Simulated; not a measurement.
The reference is Ti in the hcp (Mg type) structure (space group P6_3/mmc, No. 194; a = 2.940 Å, c = 4.654 Å; relaxed with 0.1 eV smearing). Axes: x lies along a and z along c of the hexagonal cell.

Computed with PBE (plane waves to 420 eV, PAW, spin-orbit coupling left out).

The change: the cell is stretched by 4.51 % along z with no lateral relaxation, atoms relaxed at fixed cell.

Stress of the strained cell less that of the base (GPa, compression positive):
```
   -3.0     0.0     0.0
    0.0    -3.0     0.0
    0.0     0.0    -7.5
```

Which secant stiffness values (nonlinear terms included at this strain) does this give?

−Δσ_ii/ε with ε = 0.0451: C33 ≈ 165 GPa, C13 ≈ 67 GPa and C23 ≈ 67 GPa.

As a check, the harmonic strain energy ½ V₀ σ:ε is 18 meV/atom; the computed energy rise is 19 meV/atom.

Stability against distortions was not tested. The final runs are not spin-polarised.

The program is a quantum-chemistry and plane-wave code.
